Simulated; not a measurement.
Base system: CuI in the zinc blende structure (space group F-43m, No. 216).

```xyz
2
Lattice="0.0000 3.0389 3.0389 3.0389 0.0000 3.0389 3.0389 3.0389 0.0000" Properties=species:S:1:pos:R:3 pbc="T T T"
I      4.5584     4.5584     4.5584
Cu     0.0000     0.0000     0.0000
```

Calculations: PBE (plane waves to 420 eV, PAW, no spin-orbit coupling), earlier PAW set.

Before the change:

* **Density**: 5.63 g/cm³
* **Electron mass**: 0.15 mₑ (at Γ)
* **Band gap**: 1.10 eV

One thing is altered: Ag takes the place of Cu on all its sites; the structure is relaxed again.

Q: How does this affect the density, electron mass and band gap?

A: The density drops by 0.28 g/cm³ (5.63 g/cm³ → 5.35 g/cm³); the electron mass (principal values) becomes 0.18 mₑ (at Γ) (base: 0.15 mₑ (at Γ)); the band gap rises by 0.24 eV to 1.34 eV.

With I present, leaving out spin-orbit coupling can change the band edges. Effective masses come from finite differences of ±0.01 Å⁻¹. One number stands for values within 4 % of each other. No phonon test of stability was made. All final runs are without spin polarisation.

The program is a first-principles code.
